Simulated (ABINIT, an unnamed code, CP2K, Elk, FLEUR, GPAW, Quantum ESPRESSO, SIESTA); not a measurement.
## FeAs₂ (P1, 6 atoms in the cell) computed with different codes at matched settings

Self-consistent single point.

```
FeAs2
1.0
    5.24610     0.00000     0.00000
    0.00000     5.96022     0.00000
    0.00000     0.00000     2.87388
Fe As
2 4
Direct
  0.00479   0.99521   0.00285
  0.48401   0.49974   0.49724
  0.18626   0.36282   0.98356
  0.82684   0.63988   0.00411
  0.67441   0.14630   0.49333
  0.32370   0.85606   0.51892
```

All programs got the same cell, k-point mesh and kind of occupations (in the unnamed code's words: kpoints.mp_grid.grid = 3 3 5; scf.occupations.method = fermi_dirac; scf.occupations.width = 0.01 eV); potentials, basis and cutoffs are each program's usual ones.

```csv
code,model,pressure (GPa),largest force (eV/Å),gap on the mesh (eV),k-points,cutoff
Quantum ESPRESSO,"LDA (PZ), PSlibrary ultrasoft (LDA) pseudopotentials",-4.95,1.776,0.375,23,55 Ry
Elk,"LDA (PW92), all-electron FP-LAPW, Elk's shipped species files, LAPW+lo basis",–,–,0.340,45,rgkmax 7.5
SIESTA,"LDA PW92, numerical atomic orbitals DZP, PseudoDojo LDA standard norm-conserving potentials (rewritten from UPF to PSML)",-0.15,1.931,0.274,23,grid 350 Ry
ABINIT,"LDA (PW92), PAW (JTH v2.0 LDA PAW)",-6.43,1.688,0.347,23,30 Ha
unnamed code,"LDA (PW92), default PAW files made with PBE",-6.08,1.690,0.351,23,420 eV
FLEUR,"LDA (Perdew-Zunger), all-electron FLAPW (FLEUR), scalar-relativistic valence",–,1.704,0.345,23,Kmax 4.1 1/bohr
CP2K,"LDA (Pade form), GPW, DZVP-MOLOPT-SR-GTH basis, GTH-PADE potentials (GTH_POTENTIALS)",-5.36,1.755,0.349,23,grid 600 Ry
GPAW,"LDA (Perdew-Wang 92), GPAW PAW datasets LDA (gpaw-data 1.0.1)",-5.55,1.732,0.337,23,850 eV
```

Size of the force on each atom (eV/Å): Sizes of forces hide their directions.

```json
[
 {"code": "Quantum ESPRESSO", "Fe1": "0.829", "Fe2": "1.776", "As3": "1.186", "As4": "0.542", "As5": "0.903", "As6": "0.681"},
 {"code": "SIESTA", "Fe1": "0.915", "Fe2": "1.931", "As3": "1.413", "As4": "0.787", "As5": "0.905", "As6": "0.602"},
 {"code": "ABINIT", "Fe1": "0.784", "Fe2": "1.688", "As3": "1.091", "As4": "0.538", "As5": "0.881", "As6": "0.667"},
 {"code": "unnamed code", "Fe1": "0.788", "Fe2": "1.690", "As3": "1.097", "As4": "0.528", "As5": "0.882", "As6": "0.670"},
 {"code": "FLEUR", "Fe1": "0.794", "Fe2": "1.704", "As3": "1.103", "As4": "0.550", "As5": "0.883", "As6": "0.667"},
 {"code": "CP2K", "Fe1": "0.815", "Fe2": "1.755", "As3": "1.175", "As4": "0.519", "As5": "0.857", "As6": "0.643"},
 {"code": "GPAW", "Fe1": "0.805", "Fe2": "1.732", "As3": "1.154", "As4": "0.519", "As5": "0.873", "As6": "0.656"}
]
```

A dash marks a value that a program does not give, or that is left out as unsure.

Gaps are read on the mesh. Another mesh or the band path gives a smaller gap, so these values are not converged in the mesh.

The spread over the programs that give each value: pressure within 6.28 GPa; largest force within 0.243 eV/Å; gap on the mesh within 0.101 eV.

The starting cell comes from a database of computed structures (which also holds hypothetical and non-ambient phases and stackings), without a prior relaxation at this level. Its atoms were displaced at random from the sites of space group no. 58. On the unnamed code's run: In the base run, with a pressure of about -6 GPa the cell is away from its equilibrium volume at this level. In the base run, forces exceed 1 eV/Å. Another mesh or the band path of this cell gives a smaller gap, so this value is not converged in the mesh.

Problem. Why do the programs differ, and what cannot be compared?

Solution. Differences of this kind can come from the potentials, where these differ, and from what each basis and cutoff leave unconverged. The valence holds different numbers of electrons (Quantum ESPRESSO 36, SIESTA 92, ABINIT 92, the unnamed code 92, FLEUR 92, CP2K 52, GPAW 36). The zero of total energies and Fermi levels follows the potentials and each program's conventions, so they are not compared here. SIESTA and CP2K use small atom-centred bases, whose incompleteness enters pressures, forces and empty levels differently from a plane-wave cutoff. Elk and FLEUR treat all electrons, but the usual bases taken here (sphere radii, linearisation, local orbitals, empty states) were not tested for convergence, so the values are no reference for the others. The unnamed code's pressure is given at a fixed set of plane waves, as the other plane-wave codes print theirs; with its correction for the finite basis it is -5.99 GPa. The same LDA comes in different parametrisations, which differ slightly. The programs reduce the same mesh by symmetry to different extents, which changes the work and not the result. In the pressure, SIESTA (by 5.66) lies more than 1 GPa from the median of the plane-wave programs. In the force vectors, SIESTA (by 0.379) lies more than 0.08 eV/Å from the median of the plane-wave programs.

Keys are those of the unnamed code.
